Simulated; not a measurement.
Reference: ZnO (F-43m), r2SCAN with spin-orbit coupling, rigid bands (plane waves, PAW); axes and stresses refer to this cell.

```xyz
2
Lattice="0.0000 2.2764 2.2764 2.2764 0.0000 2.2764 2.2764 2.2764 0.0000" Properties=species:S:1:pos:R:3 pbc="T T T"
Zn     0.0000     0.0000     0.0000
O      3.4145     3.4145     3.4145
```

* **electron conductivity mass**: 0.196 mₑ
* **Seebeck coefficient, n-type 1e19 cm⁻³**: -111 μV/K
* **hole conductivity mass**: 1.78 mₑ

Problem. Change: uniaxial stress along [110] of 1 GPa (compression positive). What happens to electron conductivity mass, Seebeck coefficient, n-type 1e19 cm⁻³, hole conductivity mass?

Solution. electron conductivity mass moves little, to 0.196 mₑ; Seebeck coefficient, n-type 1e19 cm⁻³ moves little, to -112 μV/K; hole conductivity mass drops to 1.71 mₑ.

Problem. Change: uniaxial stress along [111] of -1 GPa (compression positive). What happens to electron conductivity mass, Seebeck coefficient, n-type 1e19 cm⁻³, hole conductivity mass?

Solution. electron conductivity mass moves little, to 0.195 mₑ; Seebeck coefficient, n-type 1e19 cm⁻³ moves little, to -111 μV/K; hole conductivity mass moves little, to 1.77 mₑ.

Problem. Change: uniaxial stress along [111] of -2 GPa (compression positive). What happens to electron conductivity mass, Seebeck coefficient, n-type 1e19 cm⁻³, hole conductivity mass?

Solution. electron conductivity mass moves little, to 0.195 mₑ; Seebeck coefficient, n-type 1e19 cm⁻³ moves little, to -111 μV/K; hole conductivity mass moves little, to 1.76 mₑ.

Problem. Change: uniaxial stress along [111] of 1 GPa (compression positive). What happens to electron conductivity mass, Seebeck coefficient, n-type 1e19 cm⁻³, hole conductivity mass?

Solution. electron conductivity mass moves little, to 0.196 mₑ; Seebeck coefficient, n-type 1e19 cm⁻³ moves little, to -112 μV/K; hole conductivity mass moves little, to 1.77 mₑ.

Problem. Change: uniaxial stress along [111] of 2 GPa (compression positive). What happens to electron conductivity mass, Seebeck coefficient, n-type 1e19 cm⁻³, hole conductivity mass?

Solution. electron conductivity mass moves little, to 0.196 mₑ; Seebeck coefficient, n-type 1e19 cm⁻³ moves little, to -112 μV/K; hole conductivity mass moves little, to 1.74 mₑ.

Masses are for dilute carriers at 300 K, harmonic means over directions unless an axis is named. Seebeck coefficients are for the stated density at 300 K, with one relaxation time for all states and whether or not that doping can be reached. Stresses and pressures are the targets of the relaxation.  The structure type is held under load, also where the real crystal would transform.

ZnO (F-43m) is not the form stable at room temperature and pressure; it is a metastable, high-pressure, high- or low-temperature or hypothetical form.
